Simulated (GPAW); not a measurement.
Worked example: self-consistent single point of CaAlSiH (P1, 4 atoms in the cell) in GPAW

Computed with PBEsol, GPAW PAW datasets PBEsol (made by gpaw-setup) (plane waves; GPAW 25.7.0).

The input file:

```python
from ase import Atoms
from ase.units import GPa
from gpaw import GPAW, PW, FermiDirac

atoms = Atoms(['Ca', 'Al', 'Si', 'H'],
              cell=[[4.143280, 0.000000, 0.000000],
                    [-2.071640, 3.588186, 0.000000],
                    [0.000000, 0.000000, 4.698230]],
              scaled_positions=[[-0.004675, -0.000999, 0.998464],
                                [0.669275, 0.329216, 0.458679],
                                [0.331899, 0.667518, 0.567235],
                                [0.670168, 0.337598, 0.082322]],
              pbc=True)

calc = GPAW(mode=PW(800),
            xc='PBEsol',
            kpts={'size': (8, 8, 6), 'gamma': True},
            occupations=FermiDirac(0.02),
            nbands=-8,
            convergence={'density': 1e-05, 'energy': 1e-05, 'bands': -6},
            symmetry={'symmorphic': False, 'tolerance': 0.0005},
            maxiter=120,
            txt='-')

atoms.calc = calc

energy = atoms.get_potential_energy()
print('Energy (eV):', round(energy, 6))
forces = atoms.get_forces()
print('Forces (eV/Ang):')
print(forces.round(5))
stress = atoms.get_stress()
print('Stress (GPa, Voigt):', (stress / GPa).round(4))
```

Output (repeated stretches shortened):

```
Input parameters:
  convergence: {bands: -6,
                density: 1e-05,
                energy: 1e-05}
  kpts: {gamma: True,
         size: (8, 8, 6)}
  maxiter: 120
  mode: {ecut: 800.0,
         name: pw}
  nbands: -8
  occupations: {fixmagmom: False,
                name: fermi-dirac,
                width: 0.02}
  symmetry: {symmorphic: False,
             tolerance: 0.0005}
  xc: PBEsol

species:
  Ca:
    name: Calcium
    Z: 20.0
    valence: 10
    core: 10
    charge: 0.0
    file: Ca.PBEsol.gz

    # Using partial waves for Ca as LCAO basis

  Al:
    name: Aluminium
    Z: 13.0
    valence: 3
    core: 10
    charge: 0.0
    file: Al.PBEsol.gz

    # Using partial waves for Al as LCAO basis

  Si:
    name: Silicon
    Z: 14.0
    valence: 4
    core: 10
    charge: 0.0
    file: Si.PBEsol.gz

    # Using partial waves for Si as LCAO basis

  H:
    name: Hydrogen
    Z: 1.0
    valence: 1
    core: 0
    charge: 0.0
    file: H.PBEsol.gz

    # Using partial waves for H as LCAO basis

Reference energy: -32961.621429  # eV

Spin-paired calculation

Convergence criteria:
 Maximum [total energy] change in last 3 cyles: 1e-05 eV / valence electron
 Maximum integral of absolute [dens]ity change: 1e-05 electrons / valence electron
 Maximum integral of absolute [eigenst]ate change: 4e-08 eV^2 / valence electron
 Maximum number of scf [iter]ations: 120

Symmetries present (total): 1
Symmetries with fractional translations: 0
384 k-points: 8 x 8 x 6 Monkhorst-Pack grid + [1/16,1/16,1/12]
196 k-points in the irreducible part of the Brillouin zone
       k-points in crystal coordinates                weights
   0:     0.00000000    0.00000000    0.00000000          1/384
   1:     0.00000000    0.00000000    0.16666667          2/384
   2:     0.00000000    0.00000000    0.33333333          2/384
   [... 7 lines left out ...]
          ...
 195:     0.50000000    0.50000000    0.50000000          1/384

Wave functions: Plane wave expansion
  Cutoff energy: 800.000 eV
  Number of coefficients (min, max): 3558, 3645
  Pulay-stress correction: 0.000000 eV/Ang^3 (de/decut=0.000000)

Occupation numbers: Fermi-Dirac:
  width: 0.0200  # eV

Eigensolver

Densities:
  Coarse grid: 28*28*32 grid
  Fine grid: 56*56*64 grid
  Total Charge: 0.000000

Density mixing:
  Method: separate
  Backend: pulay
  Linear mixing parameter: 0.05
  old densities: 5
  Damping of long wavelength oscillations: 50

Hamiltonian:
  XC and Coulomb potentials evaluated on a 56*56*64 grid
  External potential:
    NoExternalPotential

XC parameters: PBEsol with 2 nearest neighbor stencil

Number of atoms: 4
Number of atomic orbitals: 14
Number of bands in calculation: 17
Number of valence electrons: 18
Bands to converge: 11

Density initialized from atomic densities
  14 bands from LCAO basis set
  3 bands from random numbers

Atomic positions and initial magnetic moments

Positions:
   0 Ca    -0.017300   -0.003585    4.691014    ( 0.0000,  0.0000,  0.0000)
   1 Al     2.090977    1.181288    2.154979    ( 0.0000,  0.0000,  0.0000)
   2 Si    -0.007707    2.395179    2.665000    ( 0.0000,  0.0000,  0.0000)
   3 H      2.077312    1.211364    0.386768    ( 0.0000,  0.0000,  0.0000)

Unit cell:
           periodic     x           y           z      points  spacing
  1. axis:    yes    4.143280    0.000000    0.000000    28     0.1281
  2. axis:    yes   -2.071640    3.588186    0.000000    28     0.1281
  3. axis:    yes    0.000000    0.000000    4.698230    32     0.1468

  Lengths:   4.143280   4.143280   4.698230
  Angles:   90.000000  90.000000 119.999998

Effective grid spacing dv^(1/3) = 0.1407

     iter     time        total  log10-change:
                         energy   eigst   dens
iter:   1 --:--:--   -17.346615   +0.58
iter:   2 --:--:--   -17.388291   -0.22  -0.98
iter:   3 --:--:--   -17.112007   -0.51  -1.02
iter:   4 --:--:--   -17.132381   -0.85  -1.33
iter:   5 --:--:--   -17.097631   -1.85  -1.67
iter:   6 --:--:--   -17.097031   -2.24  -1.90
iter:   7 --:--:--   -17.093803   -2.58  -2.26
iter:   8 --:--:--   -17.092836   -3.43  -2.53
iter:   9 --:--:--   -17.092873   -4.02  -3.00
iter:  10 --:--:--   -17.092725c  -4.29  -3.07
iter:  11 --:--:--   -17.092724c  -4.94  -3.62
iter:  12 --:--:--   -17.092721c  -5.49  -3.67
iter:  13 --:--:--   -17.092719c  -6.03  -3.83
iter:  14 --:--:--   -17.092719c  -6.71  -4.04
iter:  15 --:--:--   -17.092719c  -7.06  -4.13
iter:  16 --:--:--   -17.092719c  -7.44c -4.19
iter:  17 --:--:--   -17.092719c  -8.66c -4.35
iter:  18 --:--:--   -17.092719c  -7.88c -4.39
iter:  19 --:--:--   -17.092719c  -8.39c -4.70
iter:  20 --:--:--   -17.092719c  -8.48c -4.78
iter:  21 --:--:--   -17.092719c  -9.85c -5.09c

Converged after 21 iterations.

Dipole moment: (0.751447, -0.162437, -0.640877) |e|*Ang

Energy contributions relative to reference atoms: (reference = -32961.621429)

Kinetic:        +16.703527
Potential:      -11.979264
External:        +0.000000
XC:             -21.222514
Entropy (-ST):   -0.000006
Local:           -0.594464
SIC:             +0.000000
--------------------------
Free energy:    -17.092722
Extrapolated:   -17.092719

Showing only first 2 kpts
 Kpt  Band  Eigenvalues  Occupancy
  0     7      4.36989    2.00000
  0     8      4.50215    2.00000
  0     9      6.84082    0.00000
  0    10      7.83794    0.00000

  1     7      4.46283    2.00000
  1     8      4.59891    2.00000
  1     9      7.04266    0.00000
  1    10      7.33922    0.00000

Fermi level: 5.50314

Gap: 0.239 eV
Transition (v -> c):
  (s=0, k=3, n=8, [0.00, 0.00, 0.50]) -> (s=0, k=192, n=9, [0.50, 0.50, 0.00])
Direct/indirect transitions are different
Direct gap: 1.179 eV
Transition at: (s=0, k=22, n=8, [0.00, 0.50, 0.00])
Energy (eV): -17.092719

Forces in eV/Ang:
  0 Ca    0.06743    0.00119    0.03600
  1 Al   -0.27741    0.17930   -0.03422
  2 Si    0.22734   -0.14395   -0.00896
  3 H    -0.01751   -0.03658    0.00741

Stress tensor:
     0.009871    -0.001744    -0.001360
    -0.001744     0.007487     0.000320
    -0.001360     0.000320     0.010703
Stress (GPa, Voigt): [ 1.5815  1.1996  1.7149  0.0512 -0.2179 -0.2795]
```

The run converged in 21 iterations. GPAW prints stress with tension positive.

The starting cell comes from a database of computed structures (which also holds hypothetical and non-ambient phases and stackings), without a prior relaxation at this level. Its atoms were displaced at random from the sites of space group no. 156.

Cost on one core of a shared machine: roughly 3 min.
